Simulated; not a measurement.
Functionals compared on the (33-61) surface of hcp Zn in its 1x1 cell, outermost plane spacing 0.22 Å in the ideal cut, in the program (plane waves, PAW). The structure was relaxed with PBE; the other rows are single points on it. Cutoff 420 eV (500 eV for r2SCAN).

Slab: 47 atoms, 10.1 Å thick at the start (thin: gaps and levels are the slab's own); k 8x3x1, smearing 0.1 eV, dipole-corrected; all atoms relaxed, and outer ones moved far from their sites in the ideal cut, so the work functions are those of a strongly rearranged slab, not of the ideal stepped face; no symmetry held; no spin, no spin-orbit, no U. These notes are the PBE run's.

| functional | work function of the top face (eV) | rough cost of the single point |
|---|---|---|
| PBE | 4.17 | – |
| LDA | 4.48 | very roughly 12 core-minutes |
| PBEsol | 4.27 | roughly 15 core-minutes |
| RPBE | 4.02 | around 14 core-minutes (rough) |
| r2SCAN | 4.25 | around 25 core-minutes (rough) |

The program is a first-principles code.
